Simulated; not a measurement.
The reference is MgTe in the wurtzite structure (space group P6_3mc, No. 186; a = 4.6085 Å, c = 7.5007 Å). Axes: x lies along a and z along c of the hexagonal cell.

It is then changed as follows: compressive biaxial strain of 1.65 % in the plane normal to [001], as in epitaxy on a mismatched substrate; the out-of-plane cell vector and the atoms relax.

Levels (PAW): PBE (420 eV, scalar-relativistic without spin-orbit coupling); r2SCAN (500 eV, no spin-orbit coupling); HSE06 (420 eV, without spin-orbit coupling); PBE+SOC (420 eV, with spin-orbit coupling).

One geometry, relaxed with PBE, under each level:

The valence-band top lists the three highest levels at Γ (Kramers pairs under SOC), from the VBM.

```json
[
 {"level": "PBE", "band gap": "2.38 eV", "lowest conduction level above the VBM at special points": "Γ 2.38 eV; L 3.13 eV; M 3.23 eV; K 3.43 eV", "valence-band top at Γ": "0.00, 0.00, -0.18 eV", "electron mass": "0.15 mₑ out of plane, 0.18 mₑ in plane (at Γ)", "hole mass": "–", "pressure": "0.68 GPa"},
 {"level": "r2SCAN", "band gap": "3.07 eV", "lowest conduction level above the VBM at special points": "Γ 3.07 eV; L 3.61 eV; M 3.69 eV; K 3.78 eV", "valence-band top at Γ": "–", "electron mass": "0.17 mₑ out of plane, 0.21 mₑ in plane (at Γ)", "hole mass": "–", "pressure": "-0.02 GPa"},
 {"level": "HSE06", "band gap": "?", "lowest conduction level above the VBM at special points": "?", "valence-band top at Γ": "–", "electron mass": "–", "hole mass": "–", "pressure": "–"},
 {"level": "PBE+SOC", "band gap": "2.11 eV", "lowest conduction level above the VBM at special points": "Γ 2.11 eV; L 2.86 eV; M 2.96 eV; K 3.16 eV", "valence-band top at Γ": "0.00, -0.12, -0.46 eV", "electron mass": "0.15 mₑ out of plane, 0.18 mₑ in plane (at Γ)", "hole mass": "2.1 mₑ out of plane, 0.28 mₑ in plane (at Γ)", "pressure": "0.70 GPa"}
]
```

Question: Give the withheld HSE06 results.

Answer: 
- HSE06, band gap: 3.22 eV
- HSE06, lowest conduction level above the VBM at special points: Γ 3.22 eV; L 3.90 eV; M 3.98 eV

Single points use the geometry relaxed with PBE. Their cutoffs differ, which shifts pressures a little. Differences between runs with and without spin-orbit coupling are approximate. Spin-orbit coupling, missing from the scalar runs, can matter with Te. Masses are band curvatures over ±0.01 Å⁻¹ around the edge. Whether these cells are dynamically stable was not tested.
